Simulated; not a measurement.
Starting geometry of a relaxation of a model of amorphous Ti20O38, as a machine-learned potential (CHGNet) left it. It is a model cell: composition and starting density were chosen by hand, and all elements were melted together. Formal charges leave 4 electrons over.

```
Ti10O19
1.0
    9.28323     0.00000     0.00000
    0.00000     9.28323     0.00000
    0.00000     0.00000     9.28323
Ti O
20 38
Direct
  0.28026   0.20487   0.41473
  0.46030   0.88160   0.81456
  0.43405   0.53636   0.28670
  0.13718   0.83331   0.93091
  0.96985   0.85262   0.59555
  0.16933   0.42933   0.02074
  0.52752   0.83953   0.11321
  0.07004   0.00410   0.28805
  0.45995   0.21344   0.94472
  0.54380   0.50879   0.76491
  0.61162   0.92722   0.48996
  0.77874   0.72792   0.89482
  0.63616   0.35356   0.44607
  0.93308   0.16788   0.99602
  0.29482   0.70360   0.58608
  0.82780   0.35824   0.73286
  0.68355   0.10859   0.24094
  0.93736   0.36233   0.33523
  0.99711   0.70635   0.18927
  0.14158   0.16677   0.74876
  0.08263   0.22432   0.35147
  0.02525   0.32256   0.77653
  0.65301   0.88444   0.96752
  0.45228   0.86079   0.58696
  0.07404   0.05005   0.91370
  0.97686   0.85274   0.37349
  0.58018   0.70608   0.79895
  0.09873   0.70174   0.58283
  0.78537   0.21535   0.87683
  0.61832   0.90191   0.28773
  0.63313   0.12235   0.44789
  0.26549   0.02222   0.34631
  0.75083   0.30725   0.26822
  0.36914   0.54456   0.67606
  0.11655   0.63159   0.01212
  0.00593   0.33286   0.08606
  0.00139   0.54213   0.30018
  0.48898   0.08037   0.80537
  0.27612   0.20779   0.60684
  0.36500   0.88251   0.00485
  0.60673   0.53907   0.39831
  0.52291   0.39917   0.92384
  0.10328   0.87621   0.13403
  0.04555   0.02945   0.62457
  0.94468   0.80520   0.81754
  0.62246   0.36123   0.65076
  0.86024   0.36525   0.51955
  0.28961   0.43672   0.16403
  0.50994   0.64887   0.13869
  0.43816   0.32757   0.37343
  0.53480   0.13354   0.11420
  0.26560   0.26542   0.91880
  0.26488   0.82146   0.77068
  0.76700   0.86142   0.58367
  0.78578   0.53227   0.81267
  0.87690   0.06944   0.16456
  0.32837   0.65845   0.39159
  0.83252   0.69742   0.08540
```

All values below come from PBE, scalar-relativistic without spin-orbit coupling (plane waves to 420 eV, PAW). Sampling: the zone centre alone; Fermi-Dirac width 0.02 eV; no spin polarisation. One k-point is coarse where levels lie close to the Fermi energy, as here: forces can move by some tenths of an eV/Å on a denser mesh. The cell may change its volume and shape.

Neighbours within Ti-Ti 3.12 Å, Ti-O 2.48 Å, O-O 1.58 Å count as bonded. Two cations that share two anions don't count as bonded, nor two that share one unless they lie closer than Ti-Ti 3.04 Å.

Problem. What does the relaxation do?

Solution. The energy falls by 10 meV/atom in 22 steps, and the largest force component goes from 0.60 to 0.017 eV/Å. Self-consistency was reached. The volume changes by -2.1 %, to 783.2 Å³ (the energy change holds a step of up to some meV/atom where a fresh plane-wave basis is taken at the new cell). Stress components of up to 0.0 GPa stay. Mean coordination at one set of cut-offs (metal atoms count anions alone where O, N, F or Cl are present): Ti 4.85 to 4.90, O 2.55 to 2.58. A later run seeded with moments kept them and lay lower, so this end isn't the lowest state found.

Problem. Which 12 atoms move most, and how (Å, apart from the cell's own change and a common shift)?

Solution. 
| atom | dx | dy | dz |
|---|---|---|---|
| O51 | -0.11 | -0.20 | 0.05 |
| O49 | -0.12 | 0.17 | 0.08 |
| Ti7 | 0.00 | 0.20 | 0.00 |
| O22 | 0.04 | 0.05 | -0.17 |
| Ti4 | 0.14 | 0.02 | 0.10 |
| O43 | 0.05 | 0.13 | 0.03 |
| Ti18 | -0.01 | 0.03 | -0.13 |
| O33 | -0.01 | 0.05 | -0.12 |
| O29 | 0.05 | -0.05 | -0.10 |
| O40 | -0.06 | -0.02 | -0.11 |
| O34 | -0.02 | -0.01 | 0.12 |
| O54 | 0.01 | -0.12 | -0.03 |
